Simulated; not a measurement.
Start of a relaxation of (ZnSe)13/(ZnTe)7 zinc blende (110) superlattice on ZnTe:

```xyz
40
Lattice="4.3699 0.0000 0.0000 0.0000 6.1800 0.0000 0.0000 0.0000 40.2612" Properties=species:S:1:pos:R:3 pbc="T T T"
Zn     0.0000     0.0000     0.0000
Se     2.1850     1.5450     0.0000
Zn     2.1850     3.0900     1.9205
Se     0.0000     4.6350     1.9205
Zn     0.0000     0.0000     3.8410
Se     2.1850     1.5450     3.8410
Zn     2.1850     3.0900     5.7615
Se     0.0000     4.6350     5.7615
Zn     0.0000     0.0000     7.6820
Se     2.1850     1.5450     7.6820
Zn     2.1850     3.0900     9.6025
Se     0.0000     4.6350     9.6025
Zn     0.0000     0.0000    11.5230
Se     2.1850     1.5450    11.5230
Zn     2.1850     3.0900    13.4435
Se     0.0000     4.6350    13.4435
Zn     0.0000     0.0000    15.3640
Se     2.1850     1.5450    15.3640
Zn     2.1850     3.0900    17.2845
Se     0.0000     4.6350    17.2845
Zn     0.0000     0.0000    19.2050
Se     2.1850     1.5450    19.2050
Zn     2.1850     3.0900    21.1255
Se     0.0000     4.6350    21.1255
Zn     0.0000     0.0000    23.0460
Se     2.1850     1.5450    23.0460
Zn     2.1850     3.0900    25.0988
Te     0.0000     4.6350    25.0988
Zn     0.0000     0.0000    27.2837
Te     2.1850     1.5450    27.2837
Zn     2.1850     3.0900    29.4687
Te     0.0000     4.6350    29.4687
Zn     0.0000     0.0000    31.6536
Te     2.1850     1.5450    31.6536
Zn     2.1850     3.0900    33.8386
Te     0.0000     4.6350    33.8386
Zn     0.0000     0.0000    36.0236
Te     2.1850     1.5450    36.0236
Zn     2.1850     3.0900    38.2085
Te     0.0000     4.6350    38.2085
```

Level of theory: PBE (plane waves to 420 eV, PAW). Spin–orbit coupling is left out. Its k-point mesh 6×4×1, Fermi–Dirac width 0.01 eV.

Held fixed: cell quantities a, b, angles; free forces relaxed under 0.02 eV/Å.

### Question
What does it relax into, and how much energy is released?

### Answer
The energy falls by 0.255 eV, and the end has space group Pmm2, which the start had and the run cannot lower.

```xyz
40
Lattice="4.3699 0.0000 0.0000 0.0000 6.1800 0.0000 0.0000 0.0000 40.5826" Properties=species:S:1:pos:R:3 pbc="T T T"
Zn     0.0000     0.0917    -0.0263
Se     2.1850     1.5267    -0.0606
Zn     2.1850     3.1548     1.8752
Se     0.0000     4.6302     1.8855
Zn     0.0000     0.0517     3.8329
Se     2.1850     1.5394     3.8192
Zn     2.1850     3.1366     5.7727
Se     0.0000     4.6251     5.7757
Zn     0.0000     0.0455     7.7233
Se     2.1850     1.5330     7.7191
Zn     2.1850     3.1340     9.6676
Se     0.0000     4.6217     9.6684
Zn     0.0000     0.0440    11.6150
Se     2.1850     1.5316    11.6150
Zn     2.1850     3.1340    13.5623
Se     0.0000     4.6217    13.5615
Zn     0.0000     0.0455    15.5066
Se     2.1850     1.5330    15.5108
Zn     2.1850     3.1366    17.4573
Se     0.0000     4.6251    17.4542
Zn     0.0000     0.0517    19.3971
Se     2.1850     1.5394    19.4108
Zn     2.1850     3.1548    21.3548
Se     0.0000     4.6302    21.3444
Zn     0.0000     0.0917    23.2563
Se     2.1850     1.5267    23.2906
Zn     2.1850     3.0206    25.3052
Te     0.0000     4.6028    25.3592
Zn     0.0000    -0.0445    27.5489
Te     2.1850     1.5084    27.5264
Zn     2.1850     3.0512    29.7153
Te     0.0000     4.5957    29.7292
Zn     0.0000    -0.0343    31.9063
Te     2.1850     1.5096    31.9063
Zn     2.1850     3.0512    34.0972
Te     0.0000     4.5957    34.0833
Zn     0.0000    -0.0445    36.2636
Te     2.1850     1.5084    36.2861
Zn     2.1850     3.0206    38.5073
Te     0.0000     4.6028    38.4534
```
